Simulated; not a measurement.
The structure below was relaxed with r2SCAN, without spin-orbit coupling, at P = 60 GPa.

Space group F-43m (No. 216); a = b = c = 4.200 Å, α = β = γ = 90.00°

```
atom  site  symmetry       x       y       z
----  ----  --------  ------  ------  ------
P       4c      -43m  0.2500  0.2500  0.2500
B       4a      -43m  0.0000  0.0000  0.0000
```

Question: Write out a cell with all atoms.

Answer: 
```
BP
1.0
    4.19978     0.00000     0.00000
    0.00000     4.19978     0.00000
    0.00000     0.00000     4.19978
P B
4 4
Direct
  0.25000   0.25000   0.25000
  0.25000   0.75000   0.75000
  0.75000   0.25000   0.75000
  0.75000   0.75000   0.25000
  0.00000   0.00000   0.00000
  0.00000   0.50000   0.50000
  0.50000   0.00000   0.50000
  0.50000   0.50000   0.00000
```
This is the conventional cell.

Relaxations keep the symmetry of their start, so a distortion to a lower symmetry or another phase is not found. So far from ambient conditions the real material may have changed phase.
